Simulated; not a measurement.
```
CELL_PARAMETERS angstrom
      4.38280     0.00000     0.00000
     -2.19140     3.79562     0.00000
      0.00000     0.00000    34.61788
ATOMIC_POSITIONS crystal
  Cd 0.33333 0.66667 0.00026
  S  0.33333 0.66667 0.07465
  Cd 0.66667 0.33333 0.09536
  S  0.66667 0.33333 0.16976
  Cd 0.33333 0.66667 0.19035
  S  0.33333 0.66667 0.26478
  Cd 0.66667 0.33333 0.28537
  S  0.66667 0.33333 0.35979
  Cd 0.33333 0.66667 0.38042
  Se 0.33333 0.66667 0.45823
  Cd 0.66667 0.33333 0.48375
  Se 0.66667 0.33333 0.56146
  Cd 0.33333 0.66667 0.58706
  Se 0.33333 0.66667 0.66475
  Cd 0.66667 0.33333 0.69035
  Se 0.66667 0.33333 0.76804
  Cd 0.33333 0.66667 0.79365
  Se 0.33333 0.66667 0.87133
  Cd 0.66667 0.33333 0.89695
  Se 0.66667 0.33333 0.97464
```

Methods: PBE (plane waves to 420 eV, PAW); HSE06 (plane waves to 420 eV, PAW). Geometries and values that name no level are of the first. Scalar-relativistic, without spin–orbit coupling; PBE gaps are too small against experiment. Its k-point mesh 6×6×1, Fermi–Dirac width 0.01 eV. HSE06 ran on meshes of its own (6×6×3); its edges and gaps are taken over the mesh and over extra points off it, mostly where PBE has its edges.

**Question.** This cell holds two materials in layers. Name them, and give its gap and band alignment.

**Answer.** A (0001) superlattice of 4 layers of CdS and 6 of CdSe (both in the wurtzite type), in-plane lattice that of CdSe; the cell holds Cd10S4Se6. Offsets are the edge of CdSe less that of CdS.
| Quantity | Result |
|---|---|
| strain of bulk CdS held on this lattice, in plane and along the normal | +4.44 %, then -3.81 % |
| PBE gap of the superlattice over the mesh and listed points off it | 0.58 eV |
| slope of the mean potential energy in CdS | +1.3 MV/cm × e |
| slope of the mean potential energy in CdSe | -0.8 MV/cm × e |
| valence offset, CdSe less CdS (PBE) | +0.36 eV |
| conduction offset, CdSe less CdS (PBE) | -0.03 eV |
| valence offset, CdSe less CdS (HSE06 edges on the PBE line-up) | +0.42 eV |
| conduction offset, CdSe less CdS (HSE06 edges on the PBE line-up) | -0.03 eV |
